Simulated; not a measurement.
ZnO: response to strain

Base system: ZnO in the wurtzite structure (space group P6_3mc, No. 186).

```cif
data_O2Zn2
_chemical_formula_sum 'Zn2 O2'
_space_group_name_H-M_alt 'P63mc'
_space_group_IT_number 186
_space_group_name_Hall 'P 6c -2c'
_cell_length_a 3.27948
_cell_length_b 3.27948
_cell_length_c 5.29371
_cell_angle_alpha 90.000
_cell_angle_beta 90.000
_cell_angle_gamma 120.000
loop_
_atom_site_label
_atom_site_type_symbol
_atom_site_symmetry_multiplicity
_atom_site_Wyckoff_symbol
_atom_site_fract_x
_atom_site_fract_y
_atom_site_fract_z
_atom_site_occupancy
Zn1 Zn 2 b 0.33333 0.66667 0.00146 1
O1 O 2 b 0.33333 0.66667 0.38054 1
```

Strains are applied to the cell and any free atomic positions relax.

Method: PBE, PAW, 420 eV (no spin-orbit coupling).

Candidates:
(a) isotropic strain +0.60 %
(b) isotropic strain +1.80 %
(c) isotropic strain +1.20 %
(d) isotropic strain +3.00 %

Notes on the quantities. energy relative to the base: free energy F.

Task: Order them by energy relative to the base, lowest first.

Result: (a) isotropic strain +0.60 % (+1.6 meV/atom), (c) isotropic strain +1.20 % (+6.2 meV/atom), (b) isotropic strain +1.80 % (+14 meV/atom), (d) isotropic strain +3.00 % (+36 meV/atom)

Stability against distortions was not tested.
